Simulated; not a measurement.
Convergence test for a sheet of TaS2 (3 atoms in the cell)

```
TaS2
1.0
    3.59179     0.00000     0.00000
   -1.79590     3.11058     0.00000
    0.00000     0.00000    16.92031
Ta S
1 2
Cartesian
 -0.00915  -0.04230   8.39133
 -0.03226   2.07781  10.00442
  1.83731   1.07508   6.98472
```

Method: PBE, PAW files (plane waves).

The starting cell was generated: these elements placed on a structure prototype, without a prior relaxation; it need not be a known phase or ordering of this composition. Its atoms were displaced at random. Spin polarisation is off; with an odd number of electrons in the cell that forces a metal, and a magnetic state may lie lower. In the base run, forces exceed 1 eV/Å.

Held fixed: basis.ecutwfc = 420 eV; hamiltonian.xc = pbe; hamiltonian.pseudopotentials = {kind: paw} (the program's default PAW files); scf.occupations.method = cold; scf.occupations.width = 0.136 eV.

One setting was refined from run 1 to run 14; energies are per atom, relative to the last run.

```
run  ΔF (meV/atom)  largest force (eV/Å)  k-points  iterations
---  -------------  --------------------  --------  ----------
1           2427.7                 4.244         1          15
2            320.4                 2.879         4          13
3              9.5                 1.908         5          12
4            -17.5                 1.959        10           9
5            -14.5                 1.906        13           9
6            -0.42                 1.841        20           8
7              6.0                 1.754        25          10
8              2.3                 1.783        41           9
9            -0.25                 1.806        52           8
10           -1.45                 1.820        74           9
11            0.30                 1.803       100           9
12            0.11                 1.803       145           8
13            0.01                 1.806       221           8
14            0.00                 1.805       340           8
```

### Question
The k-points column counts the points left after time-reversal symmetry pairs k with −k. Which n × n × 1 grids, all containing Γ, were run?

### Answer
kpoints.mp_grid.grid took the values 1 1 1, 2 2 1, 3 3 1, 4 4 1, 5 5 1, 6 6 1, 7 7 1, 9 9 1, 10 10 1, 12 12 1, 14 14 1, 17 17 1, 21 21 1, 26 26 1.

Keys are those of the program.
